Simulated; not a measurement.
# Element substitutions in hypothetical zinc blende HgO

The reference is HgO in the zinc blende structure (space group F-43m, No. 216; a = 5.196 Å; a hypothetical phase, not in the database extracts checked).

Each row replaces one element on all its sites; cell and atoms are relaxed.

Method: DFT with PBEsol, PAW potentials and a 420 eV plane-wave cutoff, scalar-relativistic without spin-orbit coupling, earlier PAW set.

Base values:

The volume per atom is 17.54 Å³.

Q: The aim is a volume per atom between 5.03 Å³ and 5.47 Å³. Which of these changes reaches it?
(A) Hg → Co
(B) Hg → H
(C) O → F

A: B, Hg → H. It gives 5.23 Å³; Hg → Co gives 10.31 Å³; O → F gives 21.26 Å³. Changes not listed may reach it too

Whether these cells are dynamically stable was not tested. As relaxed here, HgF and HO are hypothetical phases, not in the database extracts checked; zinc blende CoO is a known metastable phase. No Hubbard U is applied and the magnetic state is the run's own (CoO ferromagnetic with 1.87 μB per cell, well below the 3 μB of high-spin Co²⁺, so its volume may be too small); small cells can't hold the antiferromagnetic order that many such compounds have, so gaps and moments can be off. Spin-polarised in the final run: CoO and HO; the other runs are not. An odd electron count without spin: HgF.
